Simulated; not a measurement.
**Band edges of LaAlO$_{3}$ (Pm-3m) under hydrostatic pressure**

Cell and atoms are relaxed with PBEsol to each stress (compression positive); bands and masses by PBEsol with spin-orbit coupling, rigid bands (plane waves, PAW).

Space group Pm-3m (No. 221); a = b = c = 3.772 Å, α = β = γ = 90.00°

```
atom  site  symmetry       x       y       z
----  ----  --------  ------  ------  ------
La      1b      m-3m  0.5000  0.5000  0.5000
Al      1a      m-3m  0.0000  0.0000  0.0000
O       3d    4/mm.m  0.0000  0.0000  0.5000
```

```tsv
stress (GPa)	ln(V/V₀) (%)	gap (eV)	mean mₑ*
-2.00	0.98	3.422	0.57
0	0	3.439	0.57
2.00	-0.94	3.456	0.56
5.00	-2.29	3.480	0.55
10.00	-4.39	3.500	0.54
```

 Masses are conductivity masses at 300 K in electron masses, harmonic means over x, y and z.

Question: Estimate the bulk modulus from the two loads next to zero.

Answer: B ≈ −Δp/Δln V = 4.00 GPa/1.92 % = 210 GPa (PBEsol), a mean over this interval.

Question: How fast does the gap move on either side of zero load?

Answer: Under tension, (3.422 − 3.439) eV over -2.00 GPa = 9 meV/GPa, or about -1.7 eV per unit ln V; under compression, (3.480 − 3.439) eV over 5.00 GPa = 8 meV/GPa, or about -1.8 eV per unit ln V. The two slopes part by less than 1 meV/GPa; gaps are resolved to about 0.01 eV, which allows 7 meV/GPa, so these rows don't tell them apart.

Masses are those of dilute carriers in rigid bands with one relaxation time, without polarons. Third decimals of gaps are kept for the arithmetic. Every relaxation keeps the starting phase (space group Pm-3m under this load), so a transition, a distortion that breaks the symmetry or fracture can't show.

LaAlO3 (Pm-3m): a high-temperature phase held by its symmetry.
